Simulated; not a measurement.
## CsSnI3, pressure series

Start from CsSnI3 in the cubic perovskite structure (space group Pm-3m, No. 221; a = 6.0305 Å).

Cell and atoms are relaxed at each pressure.

Level of theory: DFT with LDA, PAW potentials and a 420 eV plane-wave cutoff, no SOC.

Notes on the quantities. enthalpy: H = E + PV relative to the base's energy.

```json
[
 {"variant": "base", "density": "4.79 g/cm³", "enthalpy": "–", "band gap": "zero"},
 {"variant": "pressure −2 GPa", "density": "4.22 g/cm³", "enthalpy": "-0.58 eV/atom", "band gap": "0.47 eV"},
 {"variant": "pressure −1 GPa", "density": "4.54 g/cm³", "enthalpy": "-0.28 eV/atom", "band gap": "0.16 eV"},
 {"variant": "pressure 0.3 GPa", "density": "4.85 g/cm³", "enthalpy": "+0.08 eV/atom", "band gap": "zero"},
 {"variant": "pressure 0.7 GPa", "density": "4.94 g/cm³", "enthalpy": "+0.19 eV/atom", "band gap": "zero"},
 {"variant": "pressure 1.5 GPa", "density": "5.09 g/cm³", "enthalpy": "+0.40 eV/atom", "band gap": "zero"},
 {"variant": "pressure 3 GPa", "density": "5.34 g/cm³", "enthalpy": "+0.77 eV/atom", "band gap": "zero"},
 {"variant": "pressure 5 GPa", "density": "5.62 g/cm³", "enthalpy": "+1.25 eV/atom", "band gap": "zero"},
 {"variant": "pressure 7.5 GPa", "density": "5.93 g/cm³", "enthalpy": "+1.82 eV/atom", "band gap": "zero"},
 {"variant": "pressure 10 GPa", "density": "6.19 g/cm³", "enthalpy": "+2.36 eV/atom", "band gap": "zero"}
]
```

With I present, leaving out spin-orbit coupling can change the band edges. Load acts through the strain it causes; cell and atoms are relaxed under it. Stability against distortions was not tested. No other phases were tried under pressure. All final runs are without spin polarisation. Many cubic perovskites are stable only at high temperature; tilts and polar distortions were not tested. A zero or small gap of CsSnI3 can be the functional's error rather than a property of the material.
